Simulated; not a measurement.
Start from SiC in the wurtzite structure (space group P6_3mc, No. 186; a = 3.092 Å, c = 5.074 Å). Axes: x lies along a and z along c of the hexagonal cell.

Level of theory: PBE, PAW, cutoff 420 eV, spin-orbit coupling left out.

Before the change:

| Quantity | Value |
|---|---|
| Valence-band top at Γ | 0.00, 0.00, -0.11 eV |

Now apply this change: tensor shear ε_xz = +0.67 % (engineering shear γ = 0.0134); the atoms relax in the strained cell.

Task: What does the calculation give for the energy relative to the base after the change?

Result: The energy increases by 0.9 meV/atom.

Task: What does the calculation give for the valence-band top at Γ after the change?

Result: The valence-band top at Γ (three highest levels, from the VBM) changes from 0.00, 0.00, -0.11 eV to 0.00, -0.02, -0.15 eV.

The levels and masses belong to the bands next to the band gap. Stability against distortions was not tested.
